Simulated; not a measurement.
The complex Al vacancy + Si on the Al site in wurtzite AlN (the Al site; Al 3.09 Å away) and its isolated parts, with the Fermi level 2.00 eV above the valence-band maximum, each in its stable bound charge state.

Calculation: PBE, PAW (plane waves to 420 eV). Details: 96-site cell; 2×2×2 shifted k-points; host gap 4.03 eV; charged states image-corrected; corrections pass 1 eV, so highly charged states may be off by several tenths; flagged in the runs: for some of the defects a host whose relaxation on this sampling wasn't shown to rest, a strain field that reaches the edge of the cell.

| defect | charge | E_f, elements as references (eV) |
|---|---|---|
| Al vacancy | −2 | 7.79 |
| Si on the Al site (broken-bond start) [the Al site; started 0.95 Å off site, one bond broken] | +1 | 0.72 |

Q: Is the complex bound, by how much, and in which charge state?

A: The complex has charge −2 and E_f = 7.08 eV: 7.79 + 0.72 − (7.08) = 1.43 eV, bound. The charge changes by −1 on pairing, so the value moves with the Fermi level.
